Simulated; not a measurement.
Take AlAs in the zinc blende structure (space group F-43m, No. 216; a = 5.674 Å) as the base. Axes: x, y, z lie along the cube axes.

One thing is altered: uniaxial stress, 0.5 GPa compression along z, with the cell and atoms free to relax against it.

Levels (PAW, earlier PAW set): PBEsol (420 eV, scalar-relativistic without spin-orbit coupling); r2SCAN (500 eV, scalar-relativistic without spin-orbit coupling); HSE06 (420 eV, without spin-orbit coupling); PBEsol+SOC (420 eV, with spin-orbit coupling); HSE06+SOC (420 eV, with spin-orbit coupling).

At the geometry relaxed with PBEsol, these levels gave the following band gaps, in shuffled order: (a) 1.20 eV, (b) 1.74 eV, (c) 2.02 eV, (d) 1.28 eV, (e) 1.93 eV.

**Question.** Match each gap to its level.

**Answer.** (a) PBEsol+SOC; (b) r2SCAN; (c) HSE06; (d) PBEsol; (e) HSE06+SOC.

Single points use the geometry relaxed with PBEsol. The hybrid gap comes from the SCF mesh plus the semilocal run's edge points and a few special points and is an upper bound. Differences between runs with and without spin-orbit coupling are approximate. Load acts through the strain it causes; cell and atoms are relaxed under it. Beyond what the load breaks, stability against distortions was not tested.
